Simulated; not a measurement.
Take HgSe in the zinc blende structure (space group F-43m, No. 216; a = 6.183 Å) as the base. Axes: x, y, z lie along the cube axes.

Computed with plane-wave PAW DFT at the r2SCAN level (unnamed code 500 eV), no spin-orbit coupling.

One thing is altered: uniaxial strain ε_yy = −2.13 %, all other strain components held at zero; the atoms relax in the strained cell.

Task: What does the calculation give for the energy relative to the base and valley order after the change?

Result: The energy grows by 2.5 meV/atom; the valley order (the lowest conduction-band minima on the path, energy above the VBM, named in the base's zone) comes out as Γ 0.04 eV; L along [1-11] 1.41 eV.

With Hg present, leaving out spin-orbit coupling can change the band edges. No phonon test of stability was made. All final runs are without spin polarisation. Gaps under 0.05 eV, about the width of the smearing, are given as zero.
